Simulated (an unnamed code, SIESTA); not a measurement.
# Code comparison for Cd2Hg (I4/mmm, 3 atoms in the cell)

Self-consistent single point.

```yaml
crystal:
  lattice:
    - [-1.98552, 1.98552, 4.24067]
    - [1.98552, -1.98552, 4.24067]
    - [1.98552, 1.98552, -4.24067]
  atoms:
    - { symbol: Cd, position: [0.33421, 0.33421, 0.00000] }
    - { symbol: Cd, position: [0.66579, 0.66579, 0.00000] }
    - { symbol: Hg, position: [0.00000, 0.00000, 0.00000] }
```

Shared settings, as the unnamed code writes them: kpoints.mp_grid.grid = 10 10 10; magnetization.spin_orbit = true; scf.occupations.method = gaussian; scf.occupations.width = 0.272 eV. Potentials and cutoffs stand in the table.

```tsv
code	model	pressure without Pulay correction (GPa)	largest force (eV/Å)	cutoff
SIESTA	GGA PBEsol with spin-orbit coupling, numerical atomic orbitals DZP, PseudoDojo PBEsol fully relativistic norm-conserving potentials (rewritten from UPF to PSML)	–	0.082	grid 400 Ry
unnamed code	PBEsol with spin-orbit coupling, PAW files made with PBE	-1.37	0.049	default
```

A dash marks a value that a program does not give, or that is left out as unsure.

The spread over the programs that give each value: largest force within 0.033 eV/Å.

SIESTA uses small atom-centred bases, whose incompleteness enters pressures, forces and empty levels differently from a plane-wave cutoff.

The starting cell comes from a database of computed structures (which also holds hypothetical and non-ambient phases and stackings), without a prior relaxation at this level. Its lattice was rescaled by a random factor within 2.5 % of one.

Left out of this page: Elk (not drawn, or without a comparable value).

Keys are those of the unnamed code.
